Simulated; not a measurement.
Consider CdS in the wurtzite structure (space group P6_3mc, No. 186).

```xyz
4
Lattice="4.1636 0.0000 0.0000 -2.0818 3.6057 0.0000 0.0000 0.0000 6.7672" Properties=species:S:1:pos:R:3 pbc="T T T"
Cd     2.0818     1.2019     0.0067
Cd     0.0000     2.4038     3.3903
S      2.0818     1.2019     4.2242
S      0.0000     2.4038     0.8406
```

Computed with r2SCAN (plane waves to 500 eV, PAW, no spin-orbit coupling).

One change was made to it. Results:

```
quantity        base       after
--------  ----------  ----------
band gap     1.63 eV     1.11 eV
density   4.72 g/cm³  5.50 g/cm³
```

Problem. Which of these changes matches the shifts?
A. S → Se
B. S → Te
C. S → Os

Solution. A, S → Se. For comparison, the band gap in the other runs: S → Te gives 1.21 eV; S → Os gives zero.

Spin-orbit coupling, missing from the scalar runs, can matter with Os and Te. Whether these cells are dynamically stable was not tested. As relaxed here, CdOs is a hypothetical phase, not in the database extracts checked. For CdTe in this form, whether it has been made was not checked. The final runs are not spin-polarised. CdOs (to P6_3/mmc) changed shape or symmetry markedly on relaxing and may have left the parent's structure type. CdOs has a high density of states at the Fermi level and may be magnetic at this level. This is not the structure that CdTe has at room temperature and ambient pressure.

The program is an electronic-structure code.
